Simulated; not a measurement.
# B on the Ga site (beta Ga2O3 host)

These are PBE, PAW (plane waves to 420 eV) values and carry that method's errors. The supercell holds 120 host sites (1×3×2 repeats of a cell of 20 atoms), with a 2×2×2 shifted k-point sampling for the final energies. Site at the start: the Ga(1) site. Energies of charged states are corrected for periodic images (point charge plus alignment at distant sites). Dielectric constants: PBE linear response of the host. Host gap at this level: 2.01 eV. These values are not converged in cell size to better than tenths of an eV. The semilocal functional narrows the gap, so deep levels can fall outside it. Spin–orbit coupling is left out. Each state is the lowest found from its start.

Formation energies E_f are given with the Fermi level at the valence-band maximum. Chemical conditions: Ga-rich (Δμ(Ga) = 0.00 eV, Δμ(B) = -1.36 eV, bounded by B2O3 (P3_121); only phases computed here count, gases as isolated molecules at 0 K); O-rich (Δμ(Ga) = -4.56 eV, Δμ(B) = -5.92 eV, bounded by B2O3 (P3_121); only phases computed here count, gases as isolated molecules at 0 K). Reference phases: B: alpha boron, Ga: alpha gallium.

Charges with a result: +1, 0, −1. Others weren't obtained, and one of them could lie lower, also by skipping a charge.

```csv
charge,moment (μB),point group,largest move off a lattice site (Å),image correction with alignment (eV),"E_f, Ga-rich (eV)","E_f, O-rich (eV)"
+1*,1.0,–,0.35,–,–,–
0,not spin-polarised,Cs,0.33,0.00,1.26,1.26
−1*,quenched,Cs,0.34,–,–,–
```

* At this level the carrier isn't localised at the defect: at charge +1 holes occupy the valence band; at charge −1 electrons occupy the conduction band. Such a state is shallow or no state of the defect, and this cell gives it no level.

Point groups are those of the whole cell at tolerances of 0.03 and 0.1 Å ("near" where only the looser one holds); none is given for unsettled states.

Starting moments that weren't kept: charge −1 began with 1 μB and ended with 0.0.

No other site or start that was run ended lower by more than 0.1 eV.

Flagged in the runs: a host whose relaxation on this sampling wasn't shown to rest, a strain field that reaches the edge of the cell.
